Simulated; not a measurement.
## SnTe under a change: uniaxial strain ε_zz = +2.50 %

Base system: SnTe in the rock salt structure (space group Fm-3m, No. 225; a = 6.2348 Å). Axes: x, y, z lie along the cube axes.

Modification: uniaxial strain ε_zz = +2.50 %, all other strain components held at zero; the atoms relax in the strained cell.

Method: DFT with LDA, PAW potentials and a 420 eV plane-wave cutoff, no spin-orbit coupling. k-mesh 9×9×9 (Γ-centred); smearing 0.05 eV (Fermi–Dirac).

The volume per atom increases by 0.757 Å³, from 30.30 Å³ to 31.05 Å³ and the space group changes from Fm-3m (No. 225) to I4/mmm (No. 139). The shortest interatomic distance is still 3.117 Å and the energy grows by 7.8 meV/atom. The smallest band separation on the sampled k-points goes from 0.16 eV to 0.10 eV, but these are only upper bounds on the gap: in both cells the highest filled band still rises away from the k-point found as its maximum, as for inverted bands, so the true gap is smaller and may be zero. The stress (xx, yy, zz, yz, xz, xy; compression positive) comes out as (-0.08, -0.08, -3.14, 0.00, 0.00, 0.00) GPa.

Cost of the whole job for the changed cell (relaxation, final SCF and bands): around 22 core-seconds (rough).

With Te present, leaving out spin-orbit coupling can change the band edges. Stability against distortions was not tested. A zero or small gap of SnTe can be the functional's error rather than a property of the material.
